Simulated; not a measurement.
Input:

```
BaTi2BeO6
1.0
    5.20977     0.00000     0.00000
    0.00000     5.20977     0.00000
    0.00000     0.00000     5.36268
Ti Ba Be O
2 1 1 6
Cartesian
  2.60489   0.00000   2.86008
  0.00000   2.60489   2.86008
  0.00000   0.00000   0.12633
  2.60489   2.60489   3.60008
  2.60489   0.00000   1.15346
  0.00000   2.60489   1.15346
  3.81935   3.81935   3.48076
  1.39042   1.39042   3.48076
  3.81935   1.39042   3.48076
  1.39042   3.81935   3.48076
```

No spin polarisation.

Computed with an electronic-structure code, r2SCAN, PAW, cutoff 500 eV, no spin-orbit coupling. k-mesh 7×7×6 (Γ-centred); smearing 0.05 eV (Fermi–Dirac).

Predict the gap character and band gap.

The gap character (in this cell's own zone, which can be folded) is indirect by a hair, from Z to Γ: the highest filled levels at Z and Γ are almost degenerate, so the gap is practically direct at Γ. The band gap comes out as 3.36 eV, and so does the direct gap at Γ.

These are small ordered cells, not random alloys; other orderings at the same x differ. Stability against distortions was not tested. All final runs are without spin polarisation. The cell was made from BaTiO3 by this change: x(Be) = 0.5, 10 atoms, P4mm. Under x(Be) = 0.5, 10 atoms, P4mm the cell changed shape so far that it is another structure.
